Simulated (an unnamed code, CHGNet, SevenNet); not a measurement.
# SnS2 (P6₃mc, No. 186; structure not from a measured cell): properties by level of theory

```
level (code)              lattice constant a (Å)  c axis length (Å)
------------------------  ----------------------  -----------------
CHGNet 0.3.0 (CHGNet)                        ___                ___
SevenNet-l3i5 (SevenNet)                     ___                ___
LDA (unnamed code)                                 ___             11.427
```

**Question.** What belongs in the gaps?

**Answer.** 
- CHGNet 0.3.0 (CHGNet), lattice constant a (Å): 3.727
- CHGNet 0.3.0 (CHGNet), c axis length (Å): 12.751
- SevenNet-l3i5 (SevenNet), lattice constant a (Å): 3.703
- SevenNet-l3i5 (SevenNet), c axis length (Å): 13.402
- LDA (unnamed code), lattice constant a (Å): 3.631

Caveats: the relaxation could not lower the start's symmetry, so the cell can be a saddle point above a distorted one (CHGNet 0.3.0, SevenNet-l3i5, LDA). The unnamed code's density-functional and Hartree–Fock values are scalar-relativistic unless marked +SOC, with PAW data made under PBE.

The computed numbers hold no vibrational or temperature effects.
